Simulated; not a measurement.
**Response to strain in ZrV2**

Start from ZrV$_{2}$ (space group P6_3/mmc, No. 194; a = 5.1590 Å, c = 8.2828 Å; a cell from a computed database, its experimental status unchecked). Axes: x lies along a and z along c of the hexagonal cell.

Strains are applied to the cell and any free atomic positions relax; under biaxial strain the out-of-plane vector relaxes too; under stress the whole cell relaxes.

Computed with PBEsol, PAW, 420 eV (scalar-relativistic without spin-orbit coupling).

Notes on the quantities. pressure: mean of the normal stresses, compression positive.

```json
[
 {"change": "base", "shortest interatomic distance": "2.540 Å", "pressure": "0.0 GPa", "space group": "P6_3/mmc (No. 194)"},
 {"change": "biaxial strain +2.31 %, plane normal [001], relaxed out of plane", "shortest interatomic distance": "2.530 Å", "pressure": "-1.5 GPa", "space group": "P6_3/mmc (No. 194)"},
 {"change": "biaxial strain +4.32 %, plane normal [001], relaxed out of plane", "shortest interatomic distance": "2.505 Å", "pressure": "-2.6 GPa", "space group": "P6_3/mmc (No. 194)"},
 {"change": "uniaxial strain ε_zz = +0.59 %", "shortest interatomic distance": "2.542 Å", "pressure": "-0.9 GPa", "space group": "P6_3/mmc (No. 194)"},
 {"change": "uniaxial stress, 8 GPa compression along x", "shortest interatomic distance": "2.261 Å", "pressure": "–", "space group": "Cmcm (No. 63)"}
]
```

Without a gap, meshes like the base's 9×9×5 leave anisotropic stresses uncertain by several tenths of a GPa, and small strain energies with them. Stability under load was not tested beyond the relaxation. Seeded moments were not kept for the base. The final runs are not spin-polarised. ZrV2 has a high density of states at the Fermi level and may be magnetic at this level.
